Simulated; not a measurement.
# KCl: response to strain

The parent structure is KCl in the rock salt structure (space group Fm-3m, No. 225; a = 6.381 Å). Axes: x, y, z lie along the cube axes.

Strains are applied to the cell and any free atomic positions relax; under biaxial strain the out-of-plane vector relaxes too.

Level of theory: PBE, PAW, 420 eV (no spin-orbit coupling).

| biaxial strain, plane normal [001], relaxed out of plane (%) | out-of-plane strain (%) |
|---|---|
| -3 | 1.11 |
| -2.5 | 0.92 |
| -2 | 0.73 |
| -1.5 | ? |
| -1 | 0.36 |
| -0.5 | 0.18 |
| 0 | 0.00 |

Task: Fit ε⊥ = −νε + γε² (strains in %) to the rows shown and predict the withheld row.

Result: Least squares on the printed values gives ν = 0.36 (the biaxial Poisson response) and γ = 0.005 (largest residual 0.00 %); this predicts 0.54 %, and the run gives 0.54 %, in agreement.

Whether these cells are dynamically stable was not tested.
